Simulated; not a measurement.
## Na2S: tensor shear ε_xy = +2.00 %

Take Na₂S in the anti-fluorite structure (space group Fm-3m, No. 225; a = 6.568 Å) as the base. Axes: x, y, z lie along the cube axes.

The change: tensor shear ε_xy = +2.00 % (engineering shear γ = 0.0400); the atoms relax in the strained cell.

The values are results of PBE (plane waves to 420 eV, PAW, scalar-relativistic without spin-orbit coupling), not measurements. Γ-centred 9×9×9 mesh, Fermi–Dirac width 0.05 eV.

- Space group = Immm (No. 71) (base Fm-3m (No. 225))
- Energy relative to the base (free energy F) = +2.0 meV/atom
- Band gap = 2.39 eV (base 2.45 eV)
- Gap character = direct at Γ (base direct at Γ)
- Valence-band top at Γ (three highest levels, from the VBM) = 0.00, -0.06, -0.10 eV (base 0.00, 0.00, 0.00 eV)
- Valley order (the lowest conduction-band minima on the path, energy above the VBM, named in the base's zone) = Γ 2.39 eV; X along [001] 3.77 eV; X along [100] 3.78 eV (base Γ 2.45 eV; X along ⟨100⟩ 3.84 eV)
- Largest internal atomic displacement = 0.017 Å
- Stress (xx, yy, zz, yz, xz, xy; compression positive) = (0.03, 0.03, 0.03, 0.00, 0.00, -0.70) GPa

Final structure:

```
Na2S
1.0
    0.06568     3.28397     3.28397
    3.28397     0.06568     3.28397
    3.34965     3.34965     0.00000
Na S
2 1
Direct
  0.24739   0.24739   0.25261
  0.75261   0.75261   0.74739
  0.00000   0.00000   0.00000
```

Whether these cells are dynamically stable was not tested. k-point labels follow each cell's own Brillouin zone.

The program is a code for electronic structure.
